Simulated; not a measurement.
# What pressure 10 GPa does to Co2P

Start from Co2P (space group Pnma, No. 62; a = 5.415 Å, b = 3.470 Å, c = 6.527 Å; non-magnetic).

The change: a hydrostatic pressure of 10 GPa.

Method: Kohn–Sham DFT with the PBEsol functional, run with PAW and 420 eV plane waves, without spin-orbit coupling. k-mesh 7×11×6 (Γ-centred); smearing 0.05 eV (Fermi–Dirac).

```json
[
 {"quantity": "volume per atom", "base": "10.22 Å³", "changed": "9.85 Å³", "shift": "-0.37 Å³"},
 {"quantity": "density", "base": "8.06 g/cm³", "changed": "8.36 g/cm³", "shift": "+0.30 g/cm³"},
 {"quantity": "shortest interatomic distance", "base": "2.125 Å", "changed": "2.107 Å", "shift": "-0.018 Å"},
 {"quantity": "enthalpy H = E + PV relative to the base's energy", "base": "–", "changed": "+0.63 eV/atom", "shift": "–"},
 {"quantity": "band gap", "base": "zero", "changed": "zero", "shift": "–"}
]
```

Final structure:

```
Co2P
1.0
    5.30942     0.00000     0.00000
    0.00000     3.43506     0.00000
    0.00000     0.00000     6.48287
Co P
8 4
Direct
  0.53298   0.75000   0.17326
  0.46702   0.25000   0.82674
  0.96702   0.25000   0.67326
  0.03298   0.75000   0.32674
  0.85279   0.25000   0.06449
  0.14721   0.75000   0.93551
  0.64721   0.75000   0.56449
  0.35279   0.25000   0.43551
  0.25270   0.25000   0.12103
  0.74730   0.75000   0.87897
  0.24730   0.75000   0.62103
  0.75270   0.25000   0.37897
```

Cost of the whole job for the changed cell (relaxation, final SCF and bands): around 4 core-minutes (rough).

Load acts through the strain it causes; cell and atoms are relaxed under it. Whether these cells are dynamically stable was not tested. Competing high-pressure phases were not computed. Starting moments died away, wholly or in part, for the base; another magnetic solution may exist. All final runs are without spin polarisation.
